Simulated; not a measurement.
## Ga_W (monolayer 1H WS2 host)

These are PBE, PAW (plane waves to 420 eV) values and carry that method's errors. Details: 48-site cell; 3×3×1 Γ-centred k-points; start: the W site; no spin–orbit coupling; energies good to tenths of an eV.

Neighbours after relaxation, in Å: of the Ga atom: S 2.47, S 2.47, S 2.47, S 2.47, S 2.47, S 2.48.

Formation energies E_f are those of the neutral cell. Chemical conditions: S-rich (Δμ(W) = -2.52 eV, Δμ(Ga) = -1.69 eV, bounded by Ga2S3 (Cc); only phases computed here count, gases as isolated molecules at 0 K); W-rich (Δμ(W) = 0.00 eV, Δμ(Ga) = -0.071 eV, bounded by GaS (P6_3/mmc); only phases computed here count, gases as isolated molecules at 0 K). Reference phases: Ga: alpha gallium, W: bcc W, S: isolated S8 molecule.

```csv
charge,moment (μB),largest move off a lattice site (Å),"E_f, S-rich (eV)","E_f, W-rich (eV)"
0,1.0,0.09,3.92,4.82
```

All states together cost about 70 core-minutes (a rough figure).
